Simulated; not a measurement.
Take Gd in the hcp (Mg type) structure (space group P6_3/mmc, No. 194; ferromagnetic) as the base.

```xyz
2
Lattice="3.6482 0.0000 0.0000 -1.8241 3.1594 0.0000 0.0000 0.0000 5.8343" Properties=species:S:1:pos:R:3 pbc="T T T"
Gd     0.0000     2.1063     4.3757
Gd     1.8241     1.0531     1.4586
```

The values are results of PBE, scalar-relativistic without spin-orbit coupling, earlier PAW set, not measurements.

Base values:

```
Quantity                                   Result
-----------------------------  ------------------
Space group                    P6_3/mmc (No. 194)
Shortest interatomic distance             3.598 Å
Magnetic state                      ferromagnetic
Largest site moment                       7.37 μB
```

Perturbation: the moments start antiparallel in the pattern ↑↓↑↓ in a 4-atom cell (cell doubled with q = (0, 1/2, 0) in the reciprocal basis of the base), and the cell is relaxed again.

Starting cell:

```xyz
4
Lattice="-3.6482 0.0000 0.0000 0.0000 0.0000 -5.8343 0.0000 -6.3188 0.0000" Properties=species:S:1:pos:R:3 pbc="T T T"
Gd     0.0000    -4.2126    -1.4586
Gd    -1.8241    -1.0531    -1.4586
Gd    -1.8241    -5.2657    -4.3757
Gd     0.0000    -2.1063    -4.3757
```

Signs of the starting moments, in the order of the atoms: + − + −.

Problem. Predict the new space group.

Solution. The space group (of the atoms, moments ignored) changes from P6_3/mmc (No. 194) to Cmcm (No. 63).

Problem. Estimate the effect on the shortest interatomic distance.

Solution. The shortest interatomic distance falls by 0.0385 Å, from 3.598 Å to 3.560 Å.

Problem. What does the calculation give for the magnetic state after the change?

Solution. The magnetic state changes from ferromagnetic to antiferromagnetic (moments cancel).

Problem. What does the calculation give for the largest site moment after the change?

Solution. The largest site moment shrinks by 0.13 μB (7.37 μB → 7.24 μB).

Other magnetic orders, which the real material may have, were not ruled out. The state of the 4f shell was not checked for lower solutions. No phonon test of stability was made.
